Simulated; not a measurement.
# Bulk modulus B0 of fluorite HgF2 at several levels of theory

No measured value is used here.

```csv
level (code),value (GPa),cell (Å³/atom)
LDA,119,13.51
PBEsol,101,14.16
r²SCAN+SOC,___,14.20
PBE0,101,14.34
Hartree–Fock,95.0,14.73
```

Q: Complete the blanks.

A: 
- r²SCAN+SOC, value (GPa): 106

Density-functional levels without +SOC have no spin–orbit coupling. Each level is taken at its own relaxed cell. Cutoffs and k meshes differ between the levels. The program's density-functional and Hartree–Fock values are scalar-relativistic unless marked +SOC, with PAW data made under PBE.
